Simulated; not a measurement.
## SiSe₂ (Ibam, No. 72, 6 atoms in the cell; start mp-1179443): smallest direct gap on the k points sampled by level of theory

No measured value is used here.

**Question.** Put these levels in order of the smallest direct gap on the k points sampled that they give for SiSe₂ (Ibam, No. 72, 6 atoms in the cell; start mp-1179443), smallest first: HSE06, PBE0, dielectric-dependent PBEsol hybrid.

**Answer.** HSE06 (2.71 eV), dielectric-dependent PBEsol hybrid (2.96 eV), PBE0 (3.43 eV)

At these levels the smallest gap is indirect and lower: dielectric-dependent PBEsol hybrid 2.90, PBE0 3.36, HSE06 2.65 eV. Computed values are for a static lattice. Spin–orbit coupling is included only where a level's name says +SOC; with heavier elements it mostly lowers gaps and can invert bands.  The dielectric-dependent PBEsol hybrid took an exact-exchange fraction of 0.190 (1/ε∞ as computed). Values are at the PBEsol cell. The program's density-functional and Hartree–Fock values are scalar-relativistic unless marked +SOC, with PAW data made under PBE.

A start named mp-… is a Materials Project structure, which need not be a measured phase.
